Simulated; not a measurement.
System: CaClF (P4/nmm, No. 129, 6 atoms in the cell; start mp-27546). Method: PBEsol (plane waves, PAW).

Settings: plane-wave cutoff 500 eV, 10×10×6 k mesh (along the axes of the cell as run), Fermi–Dirac smearing 0.05 eV, scalar-relativistic PAW data made under PBE.

Cell (relaxed at this level):

```
CaClF
1.0
    3.84486     0.00000     0.00000
    0.00000     3.84486     0.00000
    0.00000     0.00000     6.76616
Ca Cl F
2 2 2
Cartesian
  0.00000   1.92243   5.44493
  1.92243   0.00000   1.32124
  1.92243   0.00000   4.35305
  0.00000   1.92243   2.41311
  1.92243   1.92243   0.00000
  0.00000   0.00000   0.00000
```

Problem. Give the computed band gap.

Solution. 
band gap: 5.52 eV (on the SCF k mesh)

Note: the relaxation could not lower the start's symmetry, so the cell can be a saddle point above a distorted one.

The computed numbers hold no vibrational or temperature effects.

Cost on a shared machine: around 90 core-seconds (rough).

A start named mp-… is a Materials Project structure, which need not be a measured phase.
